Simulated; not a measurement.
Alloy series in ZrN

Consider ZrN in the rock salt structure (space group Fm-3m, No. 225).

```
CELL_PARAMETERS angstrom
      0.00000     2.29737     2.29737
      2.29737     0.00000     2.29737
      2.29737     2.29737     0.00000
ATOMIC_POSITIONS crystal
  N  0.00000 0.00000 0.00000
  Zr 0.50000 0.50000 0.50000
```

The other end (x = 1) is YN in the rock salt structure (space group Fm-3m, No. 225): 14.76 Å³/atom, gap 0.21 eV.

Y replaces a fraction x of Zr; each row is one arrangement (x, atoms in the cell, starting space group or random), fully relaxed.

The values are results of PBE/PAW, spin-orbit coupling left out, not measurements.

Candidates:
(a) x(Y) = 0.667, 6 atoms, I4/mmm
(b) x(Y) = 0.333, 6 atoms, Immm
(c) x(Y) = 0.25, 8 atoms, Pm-3m

For the base:

```
Quantity           Result
---------------  --------
Volume per atom  12.13 Å³
```

Task: Order them by volume per atom, highest first.

Result: (a) x(Y) = 0.667, 6 atoms, I4/mmm (13.74 Å³), (b) x(Y) = 0.333, 6 atoms, Immm (12.84 Å³), (c) x(Y) = 0.25, 8 atoms, Pm-3m (12.66 Å³)

Each cell is one ordered arrangement of few atoms, which overstates ordering effects compared with a random alloy. Stability against distortions was not tested. All final runs are without spin polarisation. An odd electron count without spin: Y2ZrN3, ZrN and YZr3N4. A zero or small gap of YN can be the functional's error rather than a property of the material.
